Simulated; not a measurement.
Zr with two functionals, strain tensor (xx, yy, zz, yz, xz, xy) = (+0.63, +1.50, +0.30, +1.20, −1.76, −0.46) %

Base system: Zr in the hcp (Mg type) structure (space group P6_3/mmc, No. 194; a = 3.231 Å, c = 5.179 Å; relaxed with 0.1 eV smearing). Axes: x lies along a and z along c of the hexagonal cell.

(Cell as relaxed with PBE.)

Levels (PAW, earlier PAW set): PBE (420 eV, without spin-orbit coupling); r2SCAN (500 eV, without spin-orbit coupling).

Each level relaxes its own structure.

```json
[
 {"base": "volume per atom", "PBE": "23.41 Å³", "r2SCAN": "23.51 Å³"},
 {"base": "lattice parameter a", "PBE": "3.231 Å", "r2SCAN": "3.244 Å"},
 {"base": "band gap", "PBE": "zero", "r2SCAN": "zero"}
]
```

It is then changed as follows: the symmetric strain tensor [0.0063 -0.0045 -0.0175; -0.0045 0.0150 0.0119; -0.0175 0.0119 0.0030]; the atoms relax in the strained cell.

| quantity | PBE | r2SCAN |
|---|---|---|
| stress (xx, yy, zz, yz, xz, xy; compression positive) | (-2.0, -2.6, -1.8, -0.6, 0.9, 0.2) GPa | [?] |
| largest internal atomic displacement | 0.011 Å | [?] |
| shortest interatomic distance | 3.147 Å | [?] |

What does r2SCAN give?


- stress (xx, yy, zz, yz, xz, xy; compression positive), r2SCAN: (-2.1, -2.7, -1.7, -0.7, 1.1, 0.3) GPa
- largest internal atomic displacement, r2SCAN: 0.013 Å
- shortest interatomic distance, r2SCAN: 3.141 Å

PBE's shortest interatomic distance lies 0.0053 Å above r2SCAN's (0.2 %). Neither level is exact; r2SCAN is the comparison here, not a measurement.

Stability against distortions was not tested. All final runs are without spin polarisation.
